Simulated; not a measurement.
Given:

End structure of F on the unreconstructed (101) (indexed on the two-atom tetragonal cell) surface of TiAl (top plane Al + Ti), one in a 1x1 cell, started at the site 'hollow Al-Ti-Ti over Al at depth 2.4 Å':

```xyz
9
Lattice="2.8255 0.0000 0.0000 0.0000 4.9523 0.0000 0.0000 0.0000 26.0000" Properties=species:S:1:pos:R:3 pbc="T T T"
Al     0.0000     3.2727     9.4538
Ti     1.4127     0.8065     9.5916
Al     0.0000     1.7228    11.8277
Ti     1.4127     4.1996    11.8549
Al     0.0000     0.1130    14.1683
Ti     1.4127     2.6118    14.1639
Al     0.0000     3.1587    16.4828
Ti     1.4127     0.9138    16.4570
F      0.0000    -0.2833    17.6202
```

Set-up: 9 atoms, 7.1 Å thick at the start under the adsorbate (thin: gaps and levels are the slab's own); mesh 10x6x1; 0.1 eV smearing; dipole correction on; 4 atoms held, the rest relaxed; held to the start's symmetry, so lower structures may exist; no spin, no spin-orbit, no U, no dispersion correction.

A negative energy means that adsorption releases energy.

**Question.** By how much does the top vacuum level, measured from the bottom one, shift from its value for the same slab when clean (PBE)?

**Answer.** -0.14 eV

**Question.** Estimate the change of the work function that PBE returns for this input.

**Answer.** -0.15 eV

**Question.** What is the computed work function of the top face (PBE)?

**Answer.** 4.15 eV
